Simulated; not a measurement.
System: BaF2 (P6₃/mmc, No. 194, 6 atoms in the cell; start mp-8644; a measured phase of this formula has another space group). Method: LDA (plane waves, PAW).

Numerical settings: plane-wave cutoff 520 eV, 12×12×6 k mesh (along the axes of the cell as run), Fermi–Dirac smearing 0.01 eV, scalar-relativistic PAW data made under PBE.

Cell (relaxed with PBEsol):

```yaml
crystal:
  lattice:
    - [4.35747, 0.00000, 0.00000]
    - [-2.17874, 3.77368, 0.00000]
    - [0.00000, 0.00000, 5.99551]
  atoms:
    - { symbol: Ba, position: [0.33333, 0.66667, 0.25000] }
    - { symbol: Ba, position: [0.66667, 0.33333, 0.75000] }
    - { symbol: F, position: [0.00000, 0.00000, 0.50000] }
    - { symbol: F, position: [0.00000, 0.00000, 0.00000] }
    - { symbol: F, position: [0.66667, 0.33333, 0.25000] }
    - { symbol: F, position: [0.33333, 0.66667, 0.75000] }
```

Task: Give the computed band gap, smallest direct gap on the k points sampled and direct gap at Γ.

Result: 
- band gap = 5.97 eV
- smallest direct gap on the k points sampled = 6.16 eV
- direct gap at Γ = 6.19 eV

Note: cell and atoms aren't relaxed at this level (pressure -3.6 GPa).

Spin–orbit coupling is not included.

A start named mp-… is a Materials Project structure, which need not be a measured phase.
